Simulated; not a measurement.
Input and output of a dielectric-response calculation for IrF3 (R-3c, 8 atoms in the cell).

Computed with LDA (PW92), default PAW files made with PBE (plane waves).

```yaml
crystal:
  lattice:
    - [2.47201, 1.42721, 4.55790]
    - [-2.47201, 1.42721, 4.55790]
    - [0.00000, -2.85443, 4.55790]
  atoms:
    - { symbol: Ir, position: [0.00000, 0.00000, 0.00000] }
    - { symbol: Ir, position: [0.50000, 0.50000, 0.50000] }
    - { symbol: F, position: [0.92087, 0.25000, 0.57913] }
    - { symbol: F, position: [0.07913, 0.75000, 0.42087] }
    - { symbol: F, position: [0.57913, 0.92087, 0.25000] }
    - { symbol: F, position: [0.42087, 0.07913, 0.75000] }
    - { symbol: F, position: [0.25000, 0.57913, 0.92087] }
    - { symbol: F, position: [0.75000, 0.42087, 0.07913] }
```

Reference input (self-consistent single point, DFT, LDA (PW92), plane waves, default PAW files made with PBE): basis.ecutwfc = 420 eV; kpoints.mp_grid.grid = 6 6 6; hamiltonian.xc = lda; hamiltonian.pseudopotentials = {kind: paw} (the program's default PAW files); scf.occupations.method = fixed. This run's input differs from it in these lines:

Input:
```diff
@@ -15,3 +15,3 @@
 basis:
-  ecutwfc: 420.0
+  ecutwfc: 250.0
 kpoints:
@@ -26,6 +26,3 @@
     method: fixed
-output:
-  forces: true
-  eigenvalues: true
-  stress: true
+dielectric: {}
```

Output (repeated stretches shortened):

```
SCF iter   1: F=—  HF=-28063.008996 eV  |F-HF|=—  |Δ(HF+E_count)|=         —  Δρ=1.14e-1  dr2=4.36e0  ethr=1.77e-3  ⟨swp⟩=4.2  Hψ=10033  notcnv=0  defer=321
all-band conjugate gradients solve this SCF's bands
preconditioner: auto → Resta (q_TF=auto, 2.622 Å⁻¹)
SCF iter   2: F=—  HF=-28061.411128 eV  |F-HF|=—  |Δ(HF+E_count)|=    1.60e0  Δρ=2.99e-2  dr2=4.14e-1  ethr=1.77e-3  ⟨swp⟩=2.0  Hψ=5987  notcnv=0  defer=269
   [... lines left out ...]
SCF iter   7: F=—  HF=-28061.286567 eV  |F-HF|=—  |Δ(HF+E_count)|=   3.58e-7  Δρ=7.40e-6  dr2=4.77e-8  ethr=6.99e-9  ⟨swp⟩=2.0  Hψ=4259  notcnv=0  defer=229
SCF iter   8: F=—  HF=-28061.286567 eV  |F-HF|=—  |Δ(HF+E_count)|=   1.68e-8  Δρ=1.80e-6  dr2=1.84e-9  ethr=6.28e-11  ⟨swp⟩=3.0  Hψ=5463  notcnv=0  defer=229
SCF iter   9: F=—  HF=-28061.286567 eV  |F-HF|=—  |Δ(HF+E_count)|=  4.37e-10  Δρ=4.18e-7  dr2=1.40e-10  ethr=1.00e-12  ⟨swp⟩=9.5  Hψ=10116  notcnv=0
SCF iter  10: F=-28061.286567 eV  HF=-28061.286567 eV  |F-HF|=7.28e-12  |Δ(HF+E_count)|=  8.00e-11  Δρ=1.05e-7  dr2=8.48e-12  ethr=1.00e-12  ⟨swp⟩=2.0  Hψ=5984  notcnv=0
SCF 1 converged in 10 iterations: F = -28061.286567 eV  dr2 = 8.48e-12
DFPT response loops at Γ: preconditioner auto → Resta (q_TF=auto, 2.622 Å⁻¹)  ε∞=7.8 (no band partly filled) …
── the response to a field inside a basis, on 6×6×6 k-points: an SCF that follows is theirs, and a resumed run solves both again ──
Crystal: 8 atoms, lattice volume = 96.484 Å³
Bands: 39, of which v1, the nominal top of the filled ones, is band 38 counted from 1 (37 counted from 0)
k-points: 28 of 216
Initial density: handed on by an earlier stage of this run
Initial wavefunctions: pseudopotential atomic-orbital guess (no wavefunctions were taken with the density)
Eigensolver: Dense (28 Hₖ)
   [... lines left out ...]
Free energy (F): -28061.286567 eV
Fermi energy:    8.675604 eV
   [... lines left out ...]
         0.85738    0.49501   -0.89613
    site 7:
        -1.17486   -0.52467    0.89605
        -0.52467   -0.56903    0.51733
         0.85738    0.49501   -0.89613
  Z* charge neutrality: 1.157e-1 e pre-enforcement
  solved inside a basis spanned on kpoints, on 6×6×6 k-points, its susceptibility summed on 10×10×10: ε∞ is read to err by 1.3e-1, Z* by 1.1e-1 e (field_mesh …
```

The run held two self-consistent cycles, which took 17 iterations in all (10 in the first).

Summary of the result:
```
Item                                                                                                                                                      Result
----------------------------------------------------------------------------------------  ----------------------------------------------------------------------
Free energy E − TS (on the zero of these files)                                                                                                   -28061.2866 eV
Top of the valence band (on the code's own zero)                                                                                                         8.68 eV
Gap on the k-point mesh                                                                                                                                  0.98 eV
ε∞ at this k-point mesh, which may be far from converged in small-gap cells (xx, yy, zz)                                                        6.85, 6.85, 7.48
Born charges at this mesh (mean of the diagonal, e)                                       Ir 2.64, Ir 2.64, F -0.88, F -0.88, F -0.88, F -0.88, F -0.88, F -0.88
```

The starting cell comes from a database of computed structures (which also holds hypothetical and non-ambient phases and stackings), without a prior relaxation at this level. Its lattice was rescaled by up to half a per cent. Spin-orbit coupling is off. The cutoff lies below the one recommended for these files.

Cost on one core of a shared machine: roughly 3 min.
